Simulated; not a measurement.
Subject: the formation energy of BP (rock salt, Fm-3m) from the elements. Reaction: B (R-3m) + P (black phosphorus) → BP (rock salt). A negative value means that the right-hand side lies lower. The value is per atom of the solid.

BP (rock salt, Fm-3m), 2 atoms in the cell; this is a structure built by hand that this text hasn't matched to a measured one, k-point mesh 14×14×14 on the run's own vectors.
```
BP
1.0
    0.00000     2.13418     2.13418
    2.13418     0.00000     2.13418
    2.13418     2.13418     0.00000
P B
1 1
Direct
  0.00000   0.00000   0.00000
  0.50000   0.50000   0.50000
```

B (R-3m), 12 atoms in the cell, k-point mesh 8×8×8 on the run's own vectors. Conventional cell: a = b = 4.8609 Å, c = 12.4623 Å, α = β = 90.00°, γ = 120.00°.

P (black phosphorus, Cmce), 4 atoms in the cell, k-point mesh 10×8×10 on the run's own vectors. Conventional cell: a = 3.323 Å, b = 10.194 Å, c = 4.161 Å, α = β = γ = 90.00°.

Computed with an electronic-structure code (plane waves, PAW), the program's default PAW set, cutoff 420 eV, 500 eV for r2SCAN. The structures are at rest with PBE+D3(BJ); other levels are single points on them. Neutral cells; Fermi-Dirac smearing of at most 0.05 eV in the solids, energies taken to zero width. The lattices are those relaxed with PBE+D3(BJ), so at other levels the solids can be strained, which adds to the spread. A dispersion term (D3(BJ), or D4 for r2SCAN) was computed beside these levels and is taken off wherever the name lacks it. Static lattices, no vibrational contributions. No structure search was made; lower ones may exist.

Question: What is the computed value (PBE)?

Answer: 0.62 eV/atom, for B (R-3m) + P (black phosphorus) → BP (rock salt).

Question: How does the value move with the functional?

Answer: 
| Method | value (eV/atom) | less PBE |
|---|---|---|
| PBE+D3(BJ) | 0.54 | -0.08 |
| r2SCAN+D4 | 0.67 | 0.05 |

The levels shown span 0.13 eV/atom, from PBE+D3(BJ) (0.54) to r2SCAN+D4 (0.67).

The program is a first-principles code.
